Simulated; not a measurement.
GaCuSe2: pressure series

Start from GaCuSe2 in the chalcopyrite structure (space group I-42d, No. 122).

```yaml
crystal:
  lattice:
    - [-2.78502, 2.78502, 5.53739]
    - [2.78502, -2.78502, 5.53739]
    - [2.78502, 2.78502, -5.53739]
  atoms:
    - { symbol: Ga, position: [0.50000, 0.50000, 0.00000] }
    - { symbol: Ga, position: [0.25000, 0.75000, 0.50000] }
    - { symbol: Cu, position: [0.00000, 0.00000, 0.00000] }
    - { symbol: Cu, position: [0.75000, 0.25000, 0.50000] }
    - { symbol: Se, position: [0.87500, 0.88320, 0.50820] }
    - { symbol: Se, position: [0.11680, 0.62500, 0.99180] }
    - { symbol: Se, position: [0.37500, 0.36680, 0.49180] }
    - { symbol: Se, position: [0.63320, 0.12500, 0.00820] }
```

Cell and atoms are relaxed at each pressure.

The values are results of PBEsol, PAW, 420 eV (scalar-relativistic without spin-orbit coupling), not measurements.

Notes on the quantities. enthalpy: H = E + PV relative to the base's energy.

```
variant            band gap       enthalpy  lattice parameter a
-----------------  --------  -------------  -------------------
base                0.12 eV              –             557.0 pm
pressure 0.9 GPa    0.17 eV  +0.12 eV/atom             554.7 pm
pressure 2.1 GPa    0.24 eV  +0.28 eV/atom             551.9 pm
pressure 4.5 GPa    0.36 eV  +0.59 eV/atom             546.8 pm
pressure 9 GPa      0.57 eV  +1.14 eV/atom             538.9 pm
pressure 15 GPa     0.81 eV  +1.85 eV/atom             530.4 pm
pressure 22.5 GPa       [?]  +2.70 eV/atom                  [?]
pressure 30 GPa     1.26 eV  +3.51 eV/atom             515.1 pm
```

Task: Fill in the withheld entries from the trend.

Result: 
- pressure 22.5 GPa, band gap: 1.07 eV
- pressure 22.5 GPa, lattice parameter a: 522.0 pm

Load acts through the strain it causes; cell and atoms are relaxed under it. No phonon test of stability was made. Competing high-pressure phases were not computed. The final runs are not spin-polarised. The zero or small gap of GaCuSe2 can change with the level of theory.
